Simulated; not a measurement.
```xyz
36
Lattice="4.0777 0.0000 0.0000 0.0000 4.0777 0.0000 0.0000 0.0000 49.6449" Properties=species:S:1:pos:R:3 pbc="T T T"
Si     0.0000     0.0000     0.0270
Si     2.0388     0.0000     1.3312
Si     2.0388     2.0388     2.6409
Si     0.0000     2.0388     3.9495
Si     0.0000     0.0000     5.2571
Si     2.0388     0.0000     6.5643
Si     2.0388     2.0388     7.8713
Si     0.0000     2.0388     9.1781
Si     0.0000     0.0000    10.4848
Si     2.0388     0.0000    11.7916
Si     2.0388     2.0388    13.0986
Si     0.0000     2.0388    14.4058
Si     0.0000     0.0000    15.7134
Si     2.0388     0.0000    17.0220
Si     2.0388     2.0388    18.3317
Si     0.0000     2.0388    19.6359
Ge     0.0000     0.0000    21.0038
Ge     2.0388     0.0000    22.4433
Ge     2.0388     2.0388    23.8778
Ge     0.0000     2.0388    25.3143
Ge     0.0000     0.0000    26.7513
Ge     2.0388     0.0000    28.1884
Ge     2.0388     2.0388    29.6253
Ge     0.0000     2.0388    31.0622
Ge     0.0000     0.0000    32.4989
Ge     2.0388     0.0000    33.9356
Ge     2.0388     2.0388    35.3722
Ge     0.0000     2.0388    36.8090
Ge     0.0000     0.0000    38.2456
Ge     2.0388     0.0000    39.6825
Ge     2.0388     2.0388    41.1194
Ge     0.0000     2.0388    42.5566
Ge     0.0000     0.0000    43.9935
Ge     2.0388     0.0000    45.4300
Ge     2.0388     2.0388    46.8646
Ge     0.0000     2.0388    48.3041
```

The numbers are results of PBE (plane waves to 420 eV, PAW), not measurements. No spin–orbit coupling; PBE gaps are too small against experiment. Its k-point mesh 8×8×1, Fermi–Dirac width 0.01 eV.

Task: This cell holds two materials in layers. Name them, and give its gap.

Result: A (001) superlattice of 8 double layers of Si and 10 of Ge (both in the diamond structure), in-plane lattice that of Ge; the cell holds Si16Ge20.
```
Quantity                                                                              Result
---------------------------------------------------------------------  ---------------------
strain of bulk Si held on this lattice, in plane and along the normal  +5.42 %, then -4.19 %
PBE gap of the superlattice over the mesh and listed points off it      none (edges overlap)
```
